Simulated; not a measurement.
Start of a relaxation of ZrSe2 on InS (ZrSe2 octahedral (1T); with S of the lower layer towards Se of the upper; InS a predicted or substrate-bound sheet, here free; layers strained to one cell):

```
CELL_PARAMETERS angstrom
      3.87341     0.00000     0.00000
     -1.93670     3.35447     0.00000
      0.00000     0.00000    29.46000
ATOMIC_POSITIONS crystal
  S  0.66667 0.33333 0.30550
  In 0.33333 0.66667 0.34589
  In 0.33333 0.66667 0.44162
  S  0.66667 0.33333 0.48201
  Se 0.33333 0.66667 0.58724
  Zr 0.00000 0.00000 0.64087
  Se 0.66667 0.33333 0.69450
```

All values below come from PBE+D3(BJ) (plane waves to 420 eV, PAW). Scalar-relativistic, without spin–orbit coupling. Its k-point mesh 9×9×1, Fermi–Dirac width 0.01 eV. A dipole correction is on.

Held fixed: the whole cell; free forces relaxed under 0.012 eV/Å.

Task: What does it relax into, and how much energy is released?

Result: The energy falls by 0.024 eV, and the end has space group P3m1, which the start had and the run cannot lower; the largest move of an atom within the cell is 0.173 Å (Se7).

```
CELL_PARAMETERS angstrom
      3.87341     0.00000     0.00000
     -1.93670     3.35447     0.00000
      0.00000     0.00000    29.46000
ATOMIC_POSITIONS crystal
  S  0.66667 0.33333 0.30910
  In 0.33333 0.66667 0.34963
  In 0.33333 0.66667 0.44458
  S  0.66667 0.33333 0.48497
  Se 0.33333 0.66667 0.58429
  Zr 0.00000 0.00000 0.63642
  Se 0.66667 0.33333 0.68864
```
